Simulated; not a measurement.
Relaxation of the outer planes of the (210) surface of rock-salt NbC in its 1x1 cell (cut with top plane C + Nb, bottom plane C + Nb), outermost plane spacing 1.00 Å in the ideal cut.

All values below come from PBE (plane waves to 420 eV, PAW).

Set-up: 22 atoms, C11Nb11, 10.0 Å thick at the start (thin: gaps and levels are the slab's own); mesh 9x8x1; 0.1 eV smearing; dipole correction on; all atoms relaxed; held to the part of the start's symmetry that mesh and held atoms allow; no spin, no spin-orbit, no U.

```csv
plane,atoms,bulk spacing to the next (Å),relaxed spacing (Å),change (%),rumpling (Å)
1,C + Nb,1.003,(withheld),(withheld),(withheld)
2,C + Nb,1.003,0.879,-12.4,0.16 (C outermost)
```

**Question.** What belongs in the gaps?

**Answer.** 
- 1, relaxed spacing (Å): 0.970
- 1, change (%): -3.3
- 1, rumpling (Å): 0.22 (C outermost)
